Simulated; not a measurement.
```xyz
16
Lattice="0.0000 6.4199 6.4069 6.4069 0.0000 6.4069 6.4069 6.4199 0.0000" Properties=species:S:1:pos:R:3 pbc="T T T"
In     0.0000     0.1058     0.0000
In     3.2034     3.1041     0.0000
In     3.2034     0.1058     3.2034
In     6.4069     3.1041     3.2034
In     0.0000     3.1041     3.2034
In     3.2034     6.5258     3.2034
In     3.2034     3.1041     6.4069
In     6.4069     6.5258     6.4069
As     1.6017     1.6050     1.6017
Sb     4.8052     4.8149     1.6017
As     4.8052     1.6050     4.8052
Sb     8.0086     4.8149     4.8052
Sb     1.6017     4.8149     4.8052
As     4.8052     8.0249     4.8052
Sb     4.8052     4.8149     8.0086
As     8.0086     8.0249     8.0086
```

The mixing enthalpy is taken against the end members in the zinc blende type, relaxed in the same cell and mesh.

Calculation: PBE (plane waves to 420 eV, PAW). Spin–orbit coupling is left out; with elements this heavy it can move edges by tenths of an eV. Its k-point mesh 4×4×4, Fermi–Dirac width 0.01 eV.

Q: Give the composition and order of this alloy cell, and its volume, bond lengths, mixing enthalpy and gap.

A: A 16-atom cell of In(As,Sb) started in the zinc blende structure, site fractions As 0.500, Sb 0.500, short-range order -0.33 in the first shell of the mixed sites (0 is random, a negative value favours unlike neighbours), space group P-4m2 at the end, an ordered arrangement that its symmetry holds.
- volume per atom: 32.94 Å³
- As–In bonds: 2.716 Å on average, from 2.716 to 2.716 (16)
- In–Sb bonds: 2.839 Å on average, from 2.839 to 2.839 (16)
- mixing enthalpy per site of the mixed sublattice: 43 meV
- departure of the mean lattice parameter from Vegard's line: under 0.15 %, inside the noise of the relaxations
- PBE gap over the mesh and listed points off it: closed or nearly so
